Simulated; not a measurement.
Mg2Ge: response to strain

Consider Mg$_{2}$Ge in the anti-fluorite structure (space group Fm-3m, No. 225).

```xyz
3
Lattice="0.0000 3.2106 3.2106 3.2106 0.0000 3.2106 3.2106 3.2106 0.0000" Properties=species:S:1:pos:R:3 pbc="T T T"
Mg     1.6053     1.6053     1.6053
Mg     4.8159     4.8159     4.8159
Ge     0.0000     0.0000     0.0000
```

Cartesian axes are those of the cell as printed.

Strains are applied to the cell and any free atomic positions relax; under biaxial strain the out-of-plane vector relaxes too.

Method: plane-wave PAW DFT at the PBE level (unnamed code 420 eV), no spin-orbit coupling.

Notes on the quantities. pressure: mean of the normal stresses, compression positive.

| change | band gap | pressure | shortest interatomic distance |
|---|---|---|---|
| base | 0.17 eV | 0.0 GPa | 2.780 Å |
| biaxial strain −2.50 %, plane normal [001], relaxed out of plane | zero | 2.2 GPa | 2.744 Å |
| biaxial strain −2.00 %, plane normal [001], relaxed out of plane | 0.05 eV | 1.72 GPa | 2.751 Å |
| biaxial strain −1.50 %, plane normal [001], relaxed out of plane | 0.08 eV | 1.27 GPa | 2.758 Å |
| biaxial strain −1.00 %, plane normal [001], relaxed out of plane | 0.11 eV | 0.83 GPa | 2.766 Å |
| biaxial strain −0.50 %, plane normal [001], relaxed out of plane | 0.14 eV | 0.41 GPa | 2.773 Å |
| biaxial strain +0.50 %, plane normal [001], relaxed out of plane | 0.13 eV | -0.39 GPa | 2.788 Å |
| biaxial strain +1.00 %, plane normal [001], relaxed out of plane | 0.10 eV | -0.77 GPa | 2.796 Å |
| biaxial strain +2.00 %, plane normal [001], relaxed out of plane | zero | -1.5 GPa | 2.811 Å |
| biaxial strain +3.00 %, plane normal [001], relaxed out of plane | zero | ___ | ___ |

### Question
Complete the table.

### Answer

- biaxial strain +3.00 %, plane normal [001], relaxed out of plane, pressure: -2.1 GPa
- biaxial strain +3.00 %, plane normal [001], relaxed out of plane, shortest interatomic distance: 2.826 Å

The mesh was chosen for an insulator and is coarse for the gapless case. Whether these cells are dynamically stable was not tested. The final runs are not spin-polarised. Gaps under 0.05 eV, about the width of the smearing, are given as zero. The zero or small gap of Mg2Ge can change with the level of theory.
